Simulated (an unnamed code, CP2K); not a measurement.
An unnamed-code input for a self-consistent single point of ZnTe (P1, 2 atoms in the cell) (DFT, PBE, plane waves, PAW files):

Unnamed-code input:
```yaml
# ZnTe
crystal:
  lattice:
    - [0.00000000, 3.03575400, 3.03575400]
    - [3.03575400, 0.00000000, 3.03575400]
    - [3.03575400, 3.03575400, 0.00000000]
  atoms:
    - { symbol: Zn, position: [0.49417000, 0.49736700, 0.50015800] }
    - { symbol: Te, position: [0.25583000, 0.25263300, 0.24984200] }
kpoints:
  mp_grid: { grid: [6, 6, 6] }
hamiltonian:
  xc: pbe
  pseudopotentials: { paw: { folder: ./paw }, kind: paw }
scf:
  occupations: { method: fixed }
output:
  forces: true
  eigenvalues: true
  stress: true
```

Q: Give the CP2K input for the same structure, mesh, smearing and functional.

A: One input that does it (others would too):

```
&GLOBAL
  PROJECT scf
  RUN_TYPE ENERGY_FORCE
  PRINT_LEVEL LOW
&END GLOBAL
&FORCE_EVAL
  METHOD Quickstep
  STRESS_TENSOR ANALYTICAL
  &DFT
    BASIS_SET_FILE_NAME BASIS_MOLOPT
    POTENTIAL_FILE_NAME GTH_POTENTIALS
    &QS
      METHOD GPW
      EPS_DEFAULT 1E-10
    &END QS
    &MGRID
      CUTOFF 600
      REL_CUTOFF 50
      NGRIDS 5
    &END MGRID
    &SCF
      SCF_GUESS ATOMIC
      EPS_SCF 1E-7
      MAX_SCF 100
      ADDED_MOS 4
      &DIAGONALIZATION
        ALGORITHM STANDARD
      &END DIAGONALIZATION
      &MIXING
        METHOD BROYDEN_MIXING
        ALPHA 0.2
        NBUFFER 8
      &END MIXING
    &END SCF
    &KPOINTS
      SCHEME MONKHORST-PACK 6 6 6
      GAMMA_CENTERED T
    &END KPOINTS
    &XC
      &XC_FUNCTIONAL PBE
      &END XC_FUNCTIONAL
    &END XC
    &PRINT
      &MO
        EIGENVALUES T
        OCCUPATION_NUMBERS T
        NDIGITS 8
        FILENAME mo
        &EACH
          QS_SCF 0
        &END EACH
        ADD_LAST NUMERIC
      &END MO
      &MULLIKEN OFF
      &END MULLIKEN
    &END PRINT
  &END DFT
  &SUBSYS
    &CELL
      ABC 4.29320400 4.29320424 4.29320443
      ALPHA_BETA_GAMMA 60.00000716 60.00000332 60.00000182
      PERIODIC XYZ
    &END CELL
    &COORD
      SCALED
      Zn       0.49417000     0.49736700     0.50015800
      Te       0.25583000     0.25263300     0.24984200
    &END COORD
    &KIND Zn
      BASIS_SET DZVP-MOLOPT-SR-GTH
      POTENTIAL GTH-PBE-q12
    &END KIND
    &KIND Te
      BASIS_SET DZVP-MOLOPT-SR-GTH
      POTENTIAL GTH-PBE-q6
    &END KIND
  &END SUBSYS
  &PRINT
    &FORCES ON
    &END FORCES
    &STRESS_TENSOR ON
    &END STRESS_TENSOR
  &END PRINT
&END FORCE_EVAL
```

Basis, cutoffs, solver keys and any potentials are the target program's own. This input uses DFT PBE, GPW, DZVP-MOLOPT-SR-GTH basis, GTH-PBE potentials (GTH_POTENTIALS).

The starting cell comes from a database of computed structures (which also holds hypothetical and non-ambient phases and stackings), without a prior relaxation at this level. Its lattice was rescaled by a random factor within 2.5 % of one. For this run, on top of that: atoms moved at random.
